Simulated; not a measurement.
Start of a relaxation of SnS2 on HfO2(111)-slab (SnS2 octahedral (1T); layers strained to one cell):

```
CELL_PARAMETERS angstrom
      3.44997     0.00000     0.00000
     -1.72499     2.98776     0.00000
      0.00000     0.00000    31.26300
ATOMIC_POSITIONS crystal
  O  0.00000 0.00000 0.28788
  Hf 0.33333 0.66667 0.31124
  O  0.66667 0.33333 0.33460
  O  0.33333 0.66667 0.38133
  Hf 0.66667 0.33333 0.40469
  O  0.00000 0.00000 0.42805
  O  0.66667 0.33333 0.47477
  Hf 0.00000 0.00000 0.49813
  O  0.33333 0.66667 0.52149
  S  0.66667 0.33333 0.61745
  Sn 0.33333 0.66667 0.66479
  S  0.00000 0.00000 0.71213
```

The numbers are results of PBE+D3(BJ) (plane waves to 420 eV, PAW), not measurements. Spin–orbit coupling is left out. Its k-point mesh 9×9×1, Fermi–Dirac width 0.01 eV. A dipole correction is on.

Held fixed: the whole cell; free forces relaxed under 0.012 eV/Å.

### Question
What does it relax into, and how much energy is released?

### Answer
The energy falls by 0.502 eV, and the end has space group P3m1, which the start had and the run cannot lower; the largest move of an atom within the cell is 0.300 Å (O1).

```
CELL_PARAMETERS angstrom
      3.44997     0.00000     0.00000
     -1.72499     2.98776     0.00000
      0.00000     0.00000    31.26300
ATOMIC_POSITIONS crystal
  O  0.00000 0.00000 0.27827
  Hf 0.33333 0.66667 0.30622
  O  0.66667 0.33333 0.33183
  O  0.33333 0.66667 0.37797
  Hf 0.66667 0.33333 0.40376
  O  0.00000 0.00000 0.42953
  O  0.66667 0.33333 0.47557
  Hf 0.00000 0.00000 0.50115
  O  0.33333 0.66667 0.52883
  S  0.66667 0.33333 0.61809
  Sn 0.33333 0.66667 0.66778
  S  0.00000 0.00000 0.71756
```
